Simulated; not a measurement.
Consider this model of amorphous Si$_{24}$O$_{49}$Sr. The frame is taken from the quench, at a set temperature of 300 K (mean kinetic temperature of the stretch 312 K), run with the CHGNet potential and a short-range wall. O atoms were pushed apart under 1.9 Å during the dynamics, to hinder bonds among them. The volume is set by the preparation, not predicted. It is a model cell: composition and starting density were chosen by hand, and all elements were melted together. The stretch lasted under a few ps.

```
SrO49Si24
1.0
   10.39037     0.00000     0.00000
    0.00000    10.39037     0.00000
    0.00000     0.00000    10.39037
Si O Sr
24 49 1
Direct
  0.44239   0.81434   0.90515
  0.70340   0.85293   0.83279
  0.99268   0.77973   0.84126
  0.01101   0.17796   0.55738
  0.81727   0.52900   0.58284
  0.32952   0.75267   0.64196
  0.61564   0.75657   0.55937
  0.07115   0.65275   0.60067
  0.64815   0.40258   0.38202
  0.16803   0.59999   0.23013
  0.90028   0.34035   0.79476
  0.29232   0.06329   0.61838
  0.10829   0.50942   0.84606
  0.31655   0.21866   0.14631
  0.73440   0.17174   0.23444
  0.40596   0.22622   0.41611
  0.65276   0.69379   0.30133
  0.41280   0.69668   0.14667
  0.31914   0.47801   0.01623
  0.68779   0.14349   0.93270
  0.92282   0.79227   0.22292
  0.40324   0.10964   0.87856
  0.14026   0.33202   0.35062
  0.86124   0.02133   0.37358
  0.69182   0.13476   0.08999
  0.66057   0.84944   0.68096
  0.37046   0.35283   0.08342
  0.90389   0.87553   0.10139
  0.70396   0.06115   0.34888
  0.40153   0.10580   0.51470
  0.40867   0.16985   0.26158
  0.93419   0.88204   0.35550
  0.96451   0.23942   0.69033
  0.37180   0.80190   0.04531
  0.30701   0.12480   0.01324
  0.83544   0.46025   0.72490
  0.94552   0.59803   0.51344
  0.21936   0.68794   0.55082
  0.46103   0.70876   0.56459
  0.55051   0.74725   0.19536
  0.02790   0.27174   0.43670
  0.08729   0.52863   0.69464
  0.59544   0.77827   0.91576
  0.15438   0.11611   0.57134
  0.54034   0.31177   0.43591
  0.72020   0.99783   0.88339
  0.31343   0.14458   0.75206
  0.26105   0.46634   0.87519
  0.30422   0.90914   0.61492
  0.05112   0.69823   0.22425
  0.69955   0.62492   0.59437
  0.01261   0.37976   0.88961
  0.54187   0.19781   0.89938
  0.06995   0.90627   0.88714
  0.44030   0.96075   0.85937
  0.18409   0.52936   0.09005
  0.76186   0.41545   0.49001
  0.71852   0.32291   0.26233
  0.89080   0.13010   0.25082
  0.43571   0.58028   0.04022
  0.65081   0.80327   0.41787
  0.60129   0.54460   0.34093
  0.79520   0.23757   0.85908
  0.04934   0.64416   0.90788
  0.13323   0.48546   0.33164
  0.17144   0.24386   0.21321
  0.27508   0.30867   0.42727
  0.34681   0.73885   0.80056
  0.31121   0.66281   0.26501
  0.83508   0.77895   0.85919
  0.90509   0.07337   0.51408
  0.80318   0.69052   0.25034
  0.02089   0.77545   0.67976
  0.04297   0.04293   0.05681
```

The numbers are results of PBE, scalar-relativistic without spin-orbit coupling (plane waves to 420 eV, PAW), not measurements. Sampling: the zone centre alone; Fermi-Dirac width 0.02 eV; no spin polarisation.

**Question.** What static pressure (without the ions' kinetic part) does the frame have on this sampling and cutoff?

**Answer.** 0.46 GPa

**Question.** Give the DFT forces beside those of the CHGNet potential, and the mean absolute difference of the components.

**Answer.** 
```tsv
atom	Fx	Fy	Fz	Fx CHGNet	Fy CHGNet	Fz CHGNet
Si1	-0.89	-1.07	0.14	-0.77	-1.01	0.23
Si2	0.88	-0.33	-0.52	0.75	-0.22	-0.53
Si3	0.99	1.64	0.12	0.63	1.11	-0.11
Si4	0.72	-0.93	1.18	0.63	-0.96	1.17
Si5	0.38	-0.65	-0.53	0.40	-0.54	-0.61
Si6	1.05	2.19	-0.74	0.95	1.87	-0.70
Si7	-0.30	-1.59	3.32	-0.40	-1.59	2.85
Si8	-0.87	-0.24	-0.21	-0.50	-0.27	-0.58
Si9	2.72	0.44	-0.18	2.65	0.34	-0.25
Si10	-0.27	-0.30	-0.36	-0.29	-0.15	-0.20
Si11	-1.31	-3.06	-1.19	-1.27	-3.31	-1.08
Si12	-0.71	-0.40	-0.16	-0.56	-0.43	-0.30
Si13	-0.99	-0.06	1.59	-0.86	-0.30	1.35
Si14	-0.25	0.51	-1.02	-0.28	0.34	-0.97
Si15	1.58	-1.39	0.38	1.27	-1.07	0.11
Si16	1.03	-0.15	-0.91	0.97	-0.10	-0.85
Si17	1.25	-0.46	-0.80	1.17	-0.37	-0.64
Si18	0.68	-0.95	0.57	0.51	-0.93	0.59
Si19	-0.95	1.99	1.14	-0.87	2.07	1.07
Si20	0.56	0.23	-0.88	0.82	0.19	-0.77
Si21	-0.37	-1.65	0.58	-0.05	-1.81	0.84
Si22	0.10	0.99	0.69	0.15	1.01	0.65
Si23	1.38	-0.72	-0.54	1.29	-0.54	-0.59
Si24	-0.42	1.00	-0.82	-0.11	0.70	-0.46
O25	-0.02	0.41	-0.38	-0.10	0.44	-0.30
O26	-0.69	0.42	-1.13	-0.60	0.41	-0.99
O27	0.43	-2.01	1.01	0.35	-2.10	1.05
O28	0.20	0.83	-0.40	0.11	1.08	-0.60
O29	-0.48	-0.20	0.09	-0.53	-0.31	0.09
O30	0.71	0.80	-0.56	0.73	0.80	-0.60
O31	0.41	0.09	0.74	0.40	0.07	0.79
O32	-0.63	1.07	0.23	-0.85	1.07	0.01
O33	0.19	0.59	-0.21	0.30	0.64	-0.32
O34	-1.15	2.34	-1.04	-1.19	2.39	-1.24
O35	0.41	0.25	0.51	0.55	0.16	0.25
O36	-0.39	0.98	-0.55	-0.43	1.00	-0.53
O37	0.43	-0.02	0.70	0.22	-0.04	0.84
O38	-1.39	-1.02	0.34	-1.41	-0.96	0.54
O39	1.05	0.85	0.56	1.13	0.85	0.59
O40	0.53	-0.35	0.95	0.64	-0.38	1.07
O41	-0.27	1.64	-1.23	-0.35	1.58	-1.15
O42	1.11	-1.01	-0.38	1.07	-0.96	-0.29
O43	-1.55	-0.60	0.04	-1.45	-0.65	0.08
O44	-0.53	-0.58	0.03	-0.55	-0.56	0.07
O45	-3.05	-1.56	0.62	-3.09	-1.57	0.59
O46	-0.29	1.60	0.06	-0.36	1.48	-0.03
O47	1.13	-0.02	1.38	1.06	-0.04	1.33
O48	-1.01	-0.05	-1.58	-1.02	-0.04	-1.69
O49	0.07	-0.52	0.68	-0.01	-0.38	0.72
O50	0.17	0.65	0.30	0.07	0.65	0.24
O51	-1.00	1.43	-0.03	-0.98	1.42	0.04
O52	1.98	1.82	0.92	2.01	1.95	0.99
O53	-1.75	-1.37	-0.59	-1.70	-1.37	-0.60
O54	-0.50	-0.52	-0.03	-0.36	-0.35	0.07
O55	0.07	1.30	0.06	0.00	1.36	0.17
O56	1.00	-0.29	0.18	1.04	-0.30	0.30
O57	0.17	-0.37	-0.36	0.19	-0.41	-0.30
O58	-0.86	0.44	0.05	-0.83	0.50	0.11
O59	1.13	-0.37	-0.14	1.37	-0.41	-0.35
O60	-0.19	-0.90	0.29	-0.26	-0.93	0.29
O61	-0.10	-0.31	-0.59	-0.15	-0.36	-0.59
O62	0.13	1.51	-0.64	0.10	1.53	-0.66
O63	-0.59	0.27	1.44	-0.81	0.37	1.41
O64	0.22	-0.58	-0.54	0.21	-0.47	-0.51
O65	-0.41	-0.24	0.02	-0.31	-0.28	-0.08
O66	-0.22	0.12	-0.29	-0.34	0.32	-0.19
O67	0.77	0.48	0.47	0.86	0.46	0.49
O68	0.41	-0.47	-0.82	0.40	-0.44	-0.74
O69	-0.02	0.25	-0.94	0.07	0.19	-0.99
O70	0.87	-0.63	-0.48	1.04	-0.65	-0.45
O71	-0.41	-0.59	-0.24	-0.37	-0.54	-0.13
O72	-1.52	-0.36	0.34	-1.45	-0.31	0.35
O73	-0.35	-0.13	0.80	-0.48	0.14	0.85
Sr74	-0.20	-0.11	-0.54	-0.18	-0.06	-0.23
```
(forces in eV/Å)
Mean absolute difference 0.096 eV/Å against an r.m.s. DFT component of 0.91 eV/Å.
